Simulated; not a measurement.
A periodic model of amorphous Te$_{56}$: The frame is taken from the quench, at a set temperature of 405 K (mean kinetic temperature of the ramp that ends there 436 K), run with the CHGNet potential and a short-range wall. The volume is set by the preparation, not predicted. It is a model cell: composition and starting density were chosen by hand, and all elements were melted together. Levels lie close to the Fermi energy in this frame, and no moments were tried. The stretch lasted under a few ps.

```
CELL_PARAMETERS angstrom
     12.77816     0.00000     0.00000
      0.00000    12.77816     0.00000
      0.00000     0.00000    12.77816
ATOMIC_POSITIONS crystal
  Te 0.14757 0.59402 0.96278
  Te 0.23982 0.16491 0.92644
  Te 0.34831 0.66587 0.47628
  Te 0.94268 0.60233 0.04752
  Te 0.53570 0.81479 0.33436
  Te 0.10410 0.76165 0.42857
  Te 0.96865 0.19257 0.40856
  Te 0.23442 0.18079 0.54046
  Te 0.92277 0.99304 0.49460
  Te 0.01659 0.84129 0.76145
  Te 0.53744 0.00542 0.60430
  Te 0.37439 0.28986 0.65816
  Te 0.79936 0.18273 0.88324
  Te 0.97481 0.28179 0.64755
  Te 0.74040 0.84308 0.48782
  Te 0.39644 0.84452 0.62833
  Te 0.65409 0.33204 0.67302
  Te 0.35284 0.33543 0.00807
  Te 0.84584 0.27560 0.15691
  Te 0.11728 0.12861 0.26636
  Te 0.42579 0.14702 0.07526
  Te 0.63649 0.22007 0.11171
  Te 0.69195 0.81149 0.01454
  Te 0.25851 0.41046 0.20065
  Te 0.86460 0.45530 0.42651
  Te 0.05469 0.32861 0.08758
  Te 0.48602 0.71084 0.91895
  Te 0.99135 0.09697 0.96567
  Te 0.34651 0.59499 0.23772
  Te 0.43865 0.42971 0.52062
  Te 0.20377 0.96396 0.39237
  Te 0.02564 0.58242 0.26880
  Te 0.11018 0.95028 0.11611
  Te 0.58250 0.67824 0.55517
  Te 0.10680 0.38275 0.80907
  Te 0.84097 0.08353 0.69929
  Te 0.75233 0.52204 0.79867
  Te 0.71181 0.01295 0.16810
  Te 0.47917 0.92646 0.93208
  Te 0.06707 0.47438 0.58416
  Te 0.20680 0.75671 0.10468
  Te 0.95143 0.67558 0.63821
  Te 0.54663 0.48812 0.85811
  Te 0.78664 0.61245 0.29359
  Te 0.25545 0.66902 0.69866
  Te 0.24255 0.87021 0.82830
  Te 0.18229 0.02367 0.68583
  Te 0.52710 0.60720 0.11651
  Te 0.52832 0.22663 0.36606
  Te 0.79755 0.45170 0.00103
  Te 0.91423 0.93963 0.19501
  Te 0.63462 0.50675 0.42306
  Te 0.68825 0.19034 0.50281
  Te 0.74258 0.79635 0.81202
  Te 0.59607 0.05332 0.80956
  Te 0.44260 0.00007 0.32797
```

The numbers are results of PBE, scalar-relativistic without spin-orbit coupling, PAW (unnamed code default set, large-core Te) (plane waves to 420 eV), not measurements. Sampling: one k-point at (1/4, 1/4, 1/4); Fermi-Dirac width 0.05 eV; no spin polarisation. One k-point is coarse where levels lie close to the Fermi energy, as here: forces can move by some tenths of an eV/Å on a denser mesh.

Task: What static pressure (without the ions' kinetic part) does the frame have on this sampling and cutoff?

Result: 2.15 GPa

Task: Predict the force on each atom.

Result: 
| atom | Fx | Fy | Fz |
|---|---|---|---|
| Te1 | 0.26 | -0.31 | -0.95 |
| Te2 | -0.52 | -0.37 | -0.75 |
| Te3 | -0.31 | -0.16 | 0.25 |
| Te4 | 0.13 | 0.38 | 0.19 |
| Te5 | 0.29 | -0.46 | -0.36 |
| Te6 | 0.07 | -0.41 | -0.09 |
| Te7 | -0.64 | 0.44 | 0.23 |
| Te8 | 0.09 | 0.48 | -0.68 |
| Te9 | 0.09 | -0.64 | -0.33 |
| Te10 | -0.48 | 0.30 | 0.44 |
| Te11 | 0.13 | 0.46 | -0.45 |
| Te12 | -0.09 | -0.60 | 1.32 |
| Te13 | 0.20 | 0.72 | 1.03 |
| Te14 | -0.29 | -0.28 | 0.30 |
| Te15 | 0.13 | 0.16 | 0.22 |
| Te16 | 0.12 | -0.32 | 0.23 |
| Te17 | -0.05 | 0.16 | 0.14 |
| Te18 | 0.22 | 0.98 | -0.41 |
| Te19 | 0.80 | 0.52 | 0.78 |
| Te20 | 0.66 | 0.71 | -0.13 |
| Te21 | -0.22 | -1.02 | 0.30 |
| Te22 | 0.02 | 0.01 | -0.15 |
| Te23 | 0.43 | 0.05 | 0.37 |
| Te24 | -0.88 | -1.00 | 0.19 |
| Te25 | 0.47 | 0.14 | -0.02 |
| Te26 | 0.07 | -0.79 | -0.05 |
| Te27 | -0.37 | -1.06 | -0.33 |
| Te28 | -0.39 | 0.55 | -0.23 |
| Te29 | 0.55 | 0.76 | 0.30 |
| Te30 | -0.36 | 0.64 | -0.75 |
| Te31 | 0.11 | -0.32 | 0.22 |
| Te32 | 0.31 | 0.54 | 0.27 |
| Te33 | 0.84 | -0.22 | -1.19 |
| Te34 | -0.14 | 0.04 | 0.53 |
| Te35 | -0.12 | 0.17 | 0.03 |
| Te36 | 0.17 | -0.60 | -0.87 |
| Te37 | -0.16 | 0.67 | -0.99 |
| Te38 | -1.03 | 0.05 | -0.35 |
| Te39 | -1.07 | 0.59 | 0.72 |
| Te40 | 0.51 | 0.25 | 0.30 |
| Te41 | 0.26 | -0.25 | -0.04 |
| Te42 | -0.08 | -0.04 | -0.33 |
| Te43 | 0.05 | -0.50 | -0.32 |
| Te44 | 0.34 | 0.11 | 0.03 |
| Te45 | 0.08 | -0.23 | 0.06 |
| Te46 | 0.23 | -0.81 | 0.93 |
| Te47 | -0.74 | 0.41 | -0.12 |
| Te48 | 0.14 | -0.19 | 0.20 |
| Te49 | -0.09 | 0.32 | -0.15 |
| Te50 | -0.18 | -0.64 | 0.41 |
| Te51 | -0.49 | -0.37 | 0.98 |
| Te52 | -0.11 | -0.03 | -0.27 |
| Te53 | 0.28 | -0.07 | 0.33 |
| Te54 | 0.41 | 0.14 | -0.34 |
| Te55 | 0.48 | 0.36 | -0.57 |
| Te56 | -0.10 | 0.59 | -0.09 |
(forces in eV/Å)
